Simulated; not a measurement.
Adsorption energy and surface dipole of Br on the 1x1 (100) surface of rock-salt TiC (cut with top plane C + Ti), one in a 2x2 cell, started at the site 'top C', worked from the runs' numbers; total energies count from the potentials' own zero.

Host crystal: rock-salt TiC, a metal or without a clear band gap (PBE).

Method: RPBE, at the PBE geometry (plane waves to 420 eV, PAW).

Set-up: 33 atoms, 6.6 Å thick at the start under the adsorbate (thin: gaps and levels are the slab's own); mesh 5x5x1; 0.1 eV smearing; dipole correction on; single point; on the structure that PBE left under its start's symmetry; no spin, no spin-orbit, no U, no dispersion correction. At the end it is bonded to C + 4 Ti. In PBE this state lies 0.08 eV over the lowest of the starts that converged ('hollow C-C-Ti-Ti').

```csv
quantity,value
slab with the adsorbate,-46908.657 eV
"clean slab, same cell and mesh",-44118.918 eV
"reference, ½ Br2(g)",-2789.475 eV
area of the cell,37.55 Å²
change of the step from the bottom to the top vacuum level,-0.202 eV
```

**Question.** What is the adsorption energy against this reference?

**Answer.** E(slab + adsorbate) − E(slab) − E(reference) = -0.26 eV, so in this state the adsorbate is more stable than in the reference, at a coverage of 2.66 a nm².

**Question.** What dipole does adsorption add to the slab along the outward normal (Helmholtz relation, ε₀ = 0.005526 e/(V·Å))?

**Answer.** p = −ε₀·A·ΔV = 0.042 e·Å = 0.20 D; its positive end points to the vacuum, which lowers the vacuum level.
